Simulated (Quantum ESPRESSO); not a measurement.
Parameter sweep on LiH (Fm-3m, 2 atoms in the cell)

```yaml
crystal:
  lattice:
    - [0.00000, 2.05120, 2.05120]
    - [2.05120, 0.00000, 2.05120]
    - [2.05120, 2.05120, 0.00000]
  atoms:
    - { symbol: Li, position: [0.00000, 0.00000, 0.00000] }
    - { symbol: H, position: [0.50000, 0.50000, 0.50000] }
```

Base run A: PBE, SSSP 1.1.2 efficiency (PBE) pseudopotentials (Quantum ESPRESSO), self-consistent single point.

Its settings: ecutwfc = 55 Ry; ecutrho = 440 Ry; occupations = fixed; potentials = {Li: li_pbe_v1.4.uspp.F.UPF, H: H.pbe-rrkjus_psl.1.0.0.UPF}; K_POINTS = automatic 9 9 9 0 0 0; nbnd = 6; conv_thr = 1e-09 Ry; mixing_beta = 0.3.

The starting cell comes from a database of computed structures (which also holds hypothetical and non-ambient phases and stackings), without a prior relaxation at this level. Its lattice was rescaled by a random factor within 2.5 % of one. The 9 9 9 mesh misses the X point, where LiH has its band edges, so the gap on the mesh lies above the full PBE gap in every run.

Runs:
- B: ecutwfc: 55 Ry → 75 Ry; ecutrho: 440 Ry → 600 Ry; pseudopotentials: {Li: li_pbe_v1.4.uspp.F.UPF, H: H.pbe-rrkjus_psl.1.0.0.UPF} → {Li: li_pbe_v1.4.uspp.F.UPF, H: H_ONCV_PBE-1.0.oncvpsp.upf}
- C: ecutwfc: 55 Ry → 75 Ry; ecutrho: 440 Ry → default; pseudopotentials: {Li: li_pbe_v1.4.uspp.F.UPF, H: H.pbe-rrkjus_psl.1.0.0.UPF} → {Li: Li.upf, H: H.upf} (PseudoDojo standard, norm-conserving)
- D: ecutwfc: 55 Ry → 40 Ry; ecutrho: 440 Ry → 200 Ry; pseudopotentials: {Li: li_pbe_v1.4.uspp.F.UPF, H: H.pbe-rrkjus_psl.1.0.0.UPF} → {Li: li_pbe_v1.4.uspp.F.UPF, H: h_pbe_v1.4.uspp.F.UPF}
- E: ecutwfc: 55 Ry → 115 Ry; ecutrho: 440 Ry → 690 Ry; pseudopotentials: {Li: li_pbe_v1.4.uspp.F.UPF, H: H.pbe-rrkjus_psl.1.0.0.UPF} → {Li: Li.pbe-s-kjpaw_psl.1.0.0.UPF, H: H.pbe-kjpaw_psl.1.0.0.UPF}
- F: ecutwfc: 55 Ry → 115 Ry; ecutrho: 440 Ry → 690 Ry; pseudopotentials: {Li: li_pbe_v1.4.uspp.F.UPF, H: H.pbe-rrkjus_psl.1.0.0.UPF} → {Li: Li.pbe-s-rrkjus_psl.1.0.0.UPF, H: H.pbe-rrkjus_psl.1.0.0.UPF}
- G: ecutwfc: 55 Ry → 100 Ry; ecutrho: 440 Ry → default; pseudopotentials: {Li: li_pbe_v1.4.uspp.F.UPF, H: H.pbe-rrkjus_psl.1.0.0.UPF} → {Li: Li.upf, H: H.upf} (PseudoDojo stringent, norm-conserving; not the files of run C)

```json
[
 {"run": "A", "pressure (GPa)": "-2.29", "gap on the mesh (eV)": "3.307"},
 {"run": "B", "pressure (GPa)": "-2.33", "gap on the mesh (eV)": "3.310"},
 {"run": "C", "pressure (GPa)": "-2.29", "gap on the mesh (eV)": "3.310"},
 {"run": "D", "pressure (GPa)": "-2.27", "gap on the mesh (eV)": "3.307"},
 {"run": "E", "pressure (GPa)": "-2.29", "gap on the mesh (eV)": "3.306"},
 {"run": "F", "pressure (GPa)": "-2.29", "gap on the mesh (eV)": "3.307"},
 {"run": "G", "pressure (GPa)": "-2.29", "gap on the mesh (eV)": "3.310"}
]
```

Run G against A: The pressure stays at -2.29 GPa and the gap on the mesh hardly changes (3.307 to 3.310 eV).

Run B against A: The pressure hardly changes (-2.29 to -2.33 GPa) and the gap on the mesh moves little (3.307 to 3.310 eV).

Run F against A: The pressure stays at -2.29 GPa and the gap on the mesh stays at 3.307 eV.
